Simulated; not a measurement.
## LiCl: response to strain

Start from LiCl in the rock salt structure (space group Fm-3m, No. 225; a = 5.064 Å). Axes: x, y, z lie along the cube axes.

Strains are applied to the cell and any free atomic positions relax.

Method: PBEsol, without spin-orbit coupling.

Notes on the quantities. pressure: mean of the normal stresses, compression positive; energy relative to the base: free energy F.

| variant | pressure | band gap | shortest interatomic distance | energy relative to the base |
|---|---|---|---|---|
| base | 0.00 GPa | 6.35 eV | 2.532 Å | 0 meV/atom |
| uniaxial strain ε_zz = −2.50 % | 0.99 GPa | 6.48 eV | 2.469 Å | +2.2 meV/atom |
| uniaxial strain ε_zz = −1.50 % | 0.57 GPa | 6.43 eV | 2.494 Å | +0.8 meV/atom |
| uniaxial strain ε_zz = −1.00 % | 0.37 GPa | 6.40 eV | 2.507 Å | +0.3 meV/atom |
| uniaxial strain ε_zz = −0.50 % | 0.18 GPa | 6.37 eV | 2.519 Å | +0.1 meV/atom |
| uniaxial strain ε_zz = +0.50 % | -0.17 GPa | 6.31 eV | 2.532 Å | +0.1 meV/atom |
| uniaxial strain ε_zz = +1.50 % | -0.49 GPa | 6.24 eV | 2.532 Å | [?] |
| uniaxial strain ε_zz = +2.00 % | -0.64 GPa | 6.20 eV | 2.532 Å | +1.2 meV/atom |
| uniaxial strain ε_zz = +2.50 % | -0.78 GPa | 6.16 eV | 2.532 Å | +1.8 meV/atom |
| uniaxial strain ε_zz = +3.00 % | [?] | 6.13 eV | 2.532 Å | [?] |

Problem. What belongs in the blanks?

Solution. 
- uniaxial strain ε_zz = +1.50 %, energy relative to the base: +0.7 meV/atom
- uniaxial strain ε_zz = +3.00 %, pressure: -0.91 GPa
- uniaxial strain ε_zz = +3.00 %, energy relative to the base: +2.5 meV/atom

No phonon test of stability was made.
